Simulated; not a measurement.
# ZrS2 (1×1) on GaSe (1×1), started at parallel, shifted by (2/3,1/3) (ZrS2 octahedral (1T); facing atoms over hollows or bridges; layers strained to one cell)

Values marked by level come from PBE+D3(BJ) (plane waves to 420 eV, PAW); PBE+D3(BJ) with spin-orbit coupling (plane waves to 420 eV, PAW); HSE06 (plane waves to 420 eV, PAW). Geometries and values that name no level are of the first. Values not marked SOC have no spin–orbit coupling; PBE gaps are too small against experiment. Its k-point mesh 9×9×1, Fermi–Dirac width 0.01 eV. HSE06 ran on meshes of its own (9×9×1); its edges and gaps are taken over the mesh and over extra points off it, mostly where PBE has its edges. A dipole correction is on.

```
Quantity                                                                                                                                    Result
---------------------------------------------------------------------------------------------------  ---------------------------------------------
gap between facing atomic planes                                                                                                            3.05 Å
step of the vacuum level across the stack (top less bottom)                                                                               +0.10 eV
in-plane strain of ZrS2 against the same sheet relaxed alone                                                                                +3.3 %
interaction energy of the frozen layers                                                                                               -19.5 meV/Å²
interaction energy without the D3 term at this geometry                                                                                +3.6 meV/Å²
PBE gap over the mesh and listed points off it                                                       0.63 eV, indirect (lowest direct gap 0.93 eV)
valence and conduction edges under the vacuum level of the lower face                                                             5.69 and 5.06 eV
HSE06 gap at the same geometry                                                                                                             1.31 eV
PBE+SOC gap at the same geometry                                                                                                           0.60 eV
valence and conduction offsets, upper less lower, from the shift of the potential inside the sheets                             -0.67 and -1.24 eV
pair of offsets from the separate layers' vacuum levels                                                                         -0.77 and -1.35 eV
alignment                                                                                                                      type II (staggered)
```

```yaml
crystal:
  lattice:
    - [3.77091, 0.00000, 0.00000]
    - [-1.88546, 3.26571, 0.00000]
    - [0.00000, 0.00000, 28.80000]
  atoms:
    - { symbol: Se, position: [0.66667, 0.33333, 0.31388] }
    - { symbol: Ga, position: [0.33333, 0.66667, 0.35488] }
    - { symbol: Ga, position: [0.33333, 0.66667, 0.43978] }
    - { symbol: Se, position: [0.66667, 0.33333, 0.48063] }
    - { symbol: S, position: [0.33333, 0.66667, 0.58671] }
    - { symbol: Zr, position: [0.66667, 0.33333, 0.63518] }
    - { symbol: S, position: [0.00000, 0.00000, 0.68374] }
```
